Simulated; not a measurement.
Start from ZrC in the rock salt structure (space group Fm-3m, No. 225; relaxed with 0.1 eV smearing).

```yaml
crystal:
  lattice:
    - [0.00000, 2.35441, 2.35441]
    - [2.35441, 0.00000, 2.35441]
    - [2.35441, 2.35441, 0.00000]
  atoms:
    - { symbol: Zr, position: [0.00000, 0.00000, 0.00000] }
    - { symbol: C, position: [0.50000, 0.50000, 0.50000] }
```

Cartesian axes are those of the cell as printed.

Computed with PBE (plane waves to 420 eV, PAW, no spin-orbit coupling).

Before the change:

| Quantity | Value |
|---|---|
| Volume per atom | 13.05 Å³ |

One thing is altered: tensile biaxial strain of 0.83 % in the plane normal to [111], as in epitaxy on a mismatched substrate; the out-of-plane cell vector and the atoms relax.

Question: What happens to the energy relative to the base and volume per atom?

Answer: The energy increases by 2.6 meV/atom; the volume per atom increases by 0.16 Å³, from 13.05 Å³ to 13.21 Å³.

Stability against distortions was not tested. The final runs are not spin-polarised.

The program is a quantum-chemistry and plane-wave code.
